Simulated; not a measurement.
Worked sum: surface energy of the Pt(111) slab, the mean of its two faces

We look at the surface energy of the Pt(111) slab, the mean of its two faces. Reaction: 7 Pt (fcc) → cell A.

A: a slab of Pt (fcc, Fm-3m) cut along (111), 7 atoms, hexagonal cell of 2.81 Å (6.8 Å²), symmetry P-3m1, 13.7 Å thick under 16 Å of vacuum, in-plane vectors held at the crystal's; planes from bottom to top: Pt × 7; all atoms within 0.5 Å of the crystal's sites, so no reconstruction; spin state with PBE: run without spin.

Method: PAW, neutral cells at 0 K with nuclei at rest, on structures from PBE. The program runs with its PAW set soft_1. Other levels take these structures. The lattices are those relaxed with PBE, so at other levels the solids can be strained, which adds to the spread. Spin-orbit coupling is left out.

Total energies of the cells in eV, at zero smearing width. They compare only within one column; the weights balance every element.

```csv
cell,atoms,weight,r2SCAN+D4,PBEsol
A: Pt(111) slab,7,+1,-87767.72330,-86695.91885
Pt (fcc),1,−7,-12538.49565,-12385.36681
```

r2SCAN+D4: (-87767.72330) − 7 × (-12538.49565) = 1.7462 eV; dividing by 2 × 6.831 Å² and converting at 16.022 J/m² per eV/Å² gives 2.05 J/m².

PBEsol: (-86695.91885) − 7 × (-12385.36681) = 1.6489 eV; dividing by 2 × 6.831 Å² and converting at 16.022 J/m² per eV/Å² gives 1.93 J/m².
